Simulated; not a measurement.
Starting geometry of a relaxation of a melt-quenched carbon cell (C48), as a machine-learned potential (CHGNet) left it. Meant as amorphous carbon, it has largely ordered into tilted graphite-like sheets, joined through a few fourfold atoms. It is a model cell: composition and starting density were chosen by hand, and all elements were melted together.

```xyz
48
Lattice="7.3653 0.0000 0.0000 0.0000 7.3653 0.0000 0.0000 0.0000 7.3653" Properties=species:S:1:pos:R:3 pbc="T T T"
C      2.3100     6.3481     6.4441
C      0.4467     3.0313     1.5023
C      6.1031     1.9564     4.0154
C      4.2602     7.2378     7.2430
C      3.3569     0.9059     7.0157
C      2.8285     2.9041     5.9559
C      4.1883     3.1390     2.9830
C      6.0614     4.4045     3.9899
C      4.1882     5.6497     3.0884
C      0.0745     6.6439     1.1562
C      4.1460     4.7809     6.4179
C      3.2496     4.1269     5.5555
C      4.8450     6.9024     3.0970
C      2.4007     4.8524     4.6066
C      1.5180     5.6074     5.5752
C      6.5999     0.6905     4.3479
C      0.2276     0.2679     5.2389
C      4.8404     4.3831     3.2743
C      0.3063     6.1776     5.2208
C      1.0651     5.4004     2.8900
C      5.2058     4.0676     7.1147
C      1.6553     3.2527     2.4113
C      2.8772     2.6323     2.4359
C      1.5435     2.4372     5.4738
C      6.1657     4.8636     0.3448
C      7.2795     1.7568     1.1048
C      6.7266     3.1829     4.3515
C      0.5717     0.5407     1.5619
C      2.9223     1.2031     2.4616
C      4.9104     1.9764     3.2695
C      1.8120     0.3575     2.3161
C      3.7724     2.1843     6.7730
C      0.5006     5.3934     1.6719
C      4.2053     0.7910     2.9280
C      0.7326     3.2772     4.6380
C      5.5673     0.1703     0.1755
C      3.6646     6.0231     6.8071
C      1.4506     4.1506     3.6423
C      2.1498     0.3775     6.5387
C      6.0037     1.5693     0.3922
C      1.2087     1.0878     5.8008
C      5.0759     2.6174     7.2201
C      6.5961     5.6913     4.3451
C      7.2264     4.2730     1.1107
C      6.3179     6.3766     0.4130
C      5.9979     6.8785     3.8406
C      2.9905     5.8609     3.6785
C      1.9418     6.4926     3.0188
```

Level of theory: PBE-D3(BJ), scalar-relativistic without spin-orbit coupling (plane waves to 420 eV, PAW). Sampling: one k-point at (1/4, 1/4, 1/4); Fermi-Dirac width 0.05 eV; no spin polarisation. The cell may change its volume, not its shape.

Cut-offs for bonds: C-C 1.72 Å.

### Question
What does the relaxation do?

### Answer
The energy falls by 26 meV/atom in 11 steps, and the largest force component goes from 1.73 to 0.018 eV/Å. Self-consistency was reached. The volume changes by +4.7 %, to 418.2 Å³ (the energy change holds a step of up to some meV/atom where a fresh plane-wave basis is taken at the new cell). Stress components of up to 3.9 GPa stay. Mean coordination at one set of cut-offs (metal atoms count anions alone where O, N, F or Cl are present): C 3.04 to 3.04.

### Question
Which 6 atoms move most, and how (Å, apart from the cell's own change and a common shift)?

### Answer

| atom | dx | dy | dz |
|---|---|---|---|
| C37 | 0.10 | 0.05 | -0.22 |
| C4 | 0.10 | 0.01 | -0.21 |
| C18 | -0.07 | -0.03 | 0.17 |
| C5 | 0.08 | -0.01 | -0.15 |
| C1 | 0.09 | 0.04 | -0.13 |
| C9 | -0.03 | -0.02 | 0.16 |
